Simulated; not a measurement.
Consider Cu-vacancy pair (Cu on one host Ti site, one Ti site vacant) in rock-salt TiN, neutral cell. The step: Cu and the vacancy change places (Cu-vacancy distance between ideal sites 3.00 Å throughout); the atom moves 1.84 Å along (0.00, 0.31, 0.31) of the unit cell; the moving atom starts with neighbours 2 N at 1.91, 2 N at 2.23 Å and ends with 2 N at 1.91, 2 N at 2.23 Å. DFT values are from the program (plane-wave PAW, 420 eV unless said) in a cell of 64 host sites, spin-restricted, static, with no finite-size correction. Forms of the defect that were not tried may lie lower. For the PBE band: the saddle point's order was not checked, and it lies on a symmetry element of the cell, where a band can be held.

```
Level                                                                           Forward barrier (eV)  Cost of the band or of the saddle's single point
------------------------------------------------------------------------------  --------------------  ------------------------------------------------
CHGNet universal potential (has no charge state), its own band                                  0.15                                                 -
PBE, a 3×3×3 k-point mesh shifted by half a step, band relaxed                                  0.26                              roughly 5 core-hours
PBE, a 4×4×4 k-point mesh shifted by half a step, same geometries                               0.27                      very roughly 23 core-minutes
r2SCAN at 500 eV, a 3×3×3 k-point mesh shifted by half a step, same geometries                     …                           roughly 25 core-minutes
```

Task: Fill in the missing entries.

Result: 
- r2SCAN at 500 eV, a 3×3×3 k-point mesh shifted by half a step, same geometries, Forward barrier (eV): 0.25

The program is a quantum-chemistry and plane-wave code.
